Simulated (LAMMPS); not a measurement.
Symmetric tilt boundaries about [001] in Ni (fcc) at 0 K, each the lowest of many starting structures.

Method: classical force field (static), pair style eam/alloy, file CuNi.eam.alloy (LAMMPS).

```csv
rotation (°),energy,Σ,excess volume,plane
7.63,0.817 J/m²,113,0.13 Å,(15 1 0)
8.8,0.878 J/m²,85,0.14 Å,(13 1 0)
9.53,0.913 J/m²,145,0.15 Å,(12 1 0)
10.4,0.948 J/m²,61,0.14 Å,(11 1 0)
12.7,1.03 J/m²,41,0.20 Å,(910)
14.3,1.07 J/m²,65,0.18 Å,(810)
16.3,1.12 J/m²,25,0.25 Å,(710)
18.9,1.16 J/m²,37,0.23 Å,(610)
20.6,1.19 J/m²,125,0.26 Å,(11 2 0)
22.6,1.20 J/m²,13,0.28 Å,(510)
24.2,1.22 J/m²,205,0.29 Å,(14 3 0)
25.1,1.23 J/m²,85,0.29 Å,(920)
26,1.23 J/m²,89,0.30 Å,(13 3 0)
28.1,1.21 J/m²,17,0.36 Å,(410)
31.9,1.23 J/m²,53,0.35 Å,(720)
34.2,1.22 J/m²,185,0.35 Å,(13 4 0)
36.9,1.15 J/m²,5,0.36 Å,(310)
40,1.24 J/m²,137,0.35 Å,(11 4 0)
41.1,1.26 J/m²,73,0.37 Å,(830)
42.1,1.26 J/m²,97,0.36 Å,(13 5 0)
43.6,1.27 J/m²,29,0.37 Å,(520)
45.2,1.27 J/m²,169,0.39 Å,(12 5 0)
46.4,1.26 J/m²,29,0.39 Å,(730)
47.9,1.26 J/m²,97,0.37 Å,(940)
48.9,1.25 J/m²,73,0.36 Å,(11 5 0)
53.1,1.17 J/m²,5,0.35 Å,(210)
```

Caution (row 7.63): the lowest energy was reached by under three starts, so a lower structure may have been missed.
